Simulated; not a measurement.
Worked sum: formation energy of SiNF (P1) from the elements

Consider the formation energy of SiNF (P1) from the elements. Reaction: Si (diamond) + 1/2 F2 (gas) + 1/2 N2 (gas) → SiNF (P1). Negative: the products are lower in energy. The value is per atom of the solid.

SiNF (P1), 9 atoms in the cell; this is a structure built by hand that this text hasn't matched to a measured one. Conventional cell: a = 5.006 Å, b = 5.408 Å, c = 5.452 Å, α = 92.97°, β = 90.21°, γ = 108.05°.

The program with PAW potentials; structures come from PBE relaxations, nuclei static, no net charge. The program runs with its default PAW set. Other levels take these structures. The lattices are those relaxed with PBE, so at other levels the solids can be strained, which adds to the spread. A dispersion term (D3(BJ), or D4 for r2SCAN) was computed beside these levels and is taken off wherever the name lacks it.

Total energies of the cells in eV, at zero smearing width. They compare only within one column; the weights balance every element.

| cell | atoms | weight | PBE | PBEsol |
|---|---|---|---|---|
| SiNF (P1) | 9 | +1 | -5490.19022 | -5407.32459 |
| Si (diamond) | 2 | −3/2 | -1271.61962 | -1242.97967 |
| F2 (gas) | 2 | −3/2 | -1611.18697 | -1595.28167 |
| N2 (gas) | 2 | −3/2 | -768.02626 | -756.94351 |

PBE: (-5490.19022) − 3/2 × (-1271.61962) − 3/2 × (-1611.18697) − 3/2 × (-768.02626) = -13.941 eV; dividing by 9 atoms gives -1.55 eV/atom.

PBEsol: (-5407.32459) − 3/2 × (-1242.97967) − 3/2 × (-1595.28167) − 3/2 × (-756.94351) = -14.517 eV; dividing by 9 atoms gives -1.61 eV/atom.

What follows from the PBE value: A formula unit of SiNF has 3 atoms, so it forms with -1.5490 × 3 = -4.647 eV, or -448.4 kJ/mol at 96.485 kJ/mol per eV.
